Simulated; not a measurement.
Structures of equal composition on the (110) surface of silicon: C on one of 2 surface atoms, Cl on every dangling bond; C on one of 2 atoms under the surface, Cl on every dangling bond. The slabs share one bottom face, and each structure is named by its start. These are constructed structures in small cells; real faces may alloy, dewet or reconstruct in larger ones, and not all known structures of the face are among them. Slabs of about 16 Å, Fermi-Dirac smearing of 0.025 eV. Bottom of the slabs: built like the top, H on every dangling bond, free. Relaxed from the named starts with such symmetry as they have, on meshes of like density; energies extrapolated to zero smearing; spin only where a row says so; no spin-orbit coupling, no U. Brackets mark spin-polarised runs, whose order is one that fits the cell. Where a second, spin-polarised start was run, the lower counts.

Computed with PBE (plane waves to 420 eV, PAW).

Q: Rank these by energy per 1x1 cell (lowest first), as PBE gives it.

A: C on one of 2 atoms under the surface, Cl on every dangling bond (0.000 eV (1 C–Si bonds formed; like top atoms buckled by 0.6 Å), a narrow gap of 0.08 eV by band count), C on one of 2 surface atoms, Cl on every dangling bond (0.816 eV)
